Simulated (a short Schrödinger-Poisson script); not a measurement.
Stack: MOS inversion layer, Al2O3 on p-type In0.53Ga0.47As, at 300 K.

```
layer        material  thickness (nm)  Na (cm⁻³)
-----  --------------  --------------  ---------
1               Al2O3             2.9          -
2      In0.53Ga0.47As             510     6.1e17
```

The device is made up for the run: typed textbook-type constants, with dimensions and the other settings drawn at random. Al2O3: permittivity 9, conduction-band edge (eV) 3.16, gap (eV) 6.8, electron mass (mₑ) 0.3. In0.53Ga0.47As: permittivity 13.9, conduction-band edge (eV) 0, gap (eV) 0.74, Nv at 300 K (cm⁻³) 7.7e18.

Channel valleys (confinement mass, in-plane density-of-states mass, number): Γ 0.041, 0.041, 1. At the gate the conduction-band edge of layer 1 lies 3.35 eV − eVg above the Fermi level of the channel; the field vanishes at the back. Gaps are held at their typed values at every temperature. Mesh 0.03 nm at interfaces.

Solved with a short Schrödinger-Poisson script written for these runs: 1D Poisson equation in equilibrium, electrons quantum, Hartree (BenDaniel-Duke, 12 states a valley, the channel's in-plane mass for all, wave functions ending at the dielectric), parabolic valleys, classical holes, full ionisation, no traps, pinning or gate leakage.

The same stack at other levels of the model or other numerical settings:

| run | sheet density of all electrons at Vg = 1.05 V (cm⁻²) | sheet density of all electrons at Vg = 0.45 V (cm⁻²) | capacitance at Vg = 1.05 V (μF/cm²) | centroid of the channel electrons at Vg = 1.05 V (nm) | rough cost against the base |
|---|---|---|---|---|---|
| base | 2.69e12 | 3.30e9 | 1.09 | 4.24 | about 1 |
| electrons treated as classical, Boltzmann | 8.75e12 | 3.90e11 | 2.53 | (withheld) | 0.08 |
| electrons treated as classical, Fermi-Dirac | 3.69e12 | 1.77e11 | 1.25 | 2.56 | 0.4 |
| electrons treated as quantum, Hartree plus LDA exchange-correlation | (withheld) | 3.55e9 | 1.10 | 4.20 | 1 |
| mesh six times as coarse | 2.69e12 | 3.31e9 | 1.09 | 4.24 | 0.2 |
| one subband a valley | 2.66e12 | 3.29e9 | 1.06 | (withheld) | 0.6 |

Some entries are withheld; supply them.


- electrons treated as classical, Boltzmann, centroid of the channel electrons at Vg = 1.05 V (nm): 0.46
- electrons treated as quantum, Hartree plus LDA exchange-correlation, sheet density of all electrons at Vg = 1.05 V (cm⁻²): 2.81e12
- one subband a valley, centroid of the channel electrons at Vg = 1.05 V (nm): 4.16

The classical rows ignore confinement, and Boltzmann statistics overrate the density once the band edge passes the Fermi level.
